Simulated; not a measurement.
The reference is Mg$_{2}$Si (space group Fm-3m, No. 225; a = 6.338 Å).

The values are results of r2SCAN (PAW, spin-orbit coupling left out), not measurements.

Carriers are added at fixed cell with a uniform background; the Fermi–Dirac width is that of 300 K.

One change was made to it. Results:

| quantity | base | after |
|---|---|---|
| Fermi level relative to the doped band's edge (positive inside the band; to 0.05 eV) | – | +0.30 eV |
| gap character | indirect, Γ → X | indirect, Γ → X |
| gap between the host's bands | 0.45 eV | 0.52 eV |

Problem. Which change produced these results?
A. electrons 2.0×10^21 cm⁻³
B. holes 2.0×10^21 cm⁻³
C. electrons 7.0×10^21 cm⁻³

Solution. B, holes 2.0×10^21 cm⁻³. For comparison, the Fermi level from band edge in the other runs: electrons 2.0×10^21 cm⁻³ gives +0.55 eV; electrons 7.0×10^21 cm⁻³ gives +1.05 eV.

Charged cell with a jellium background: band edges are those of the host's band count, energies are not comparable with the neutral cell, and many-body gap narrowing is missing. Whether these cells are dynamically stable was not tested.
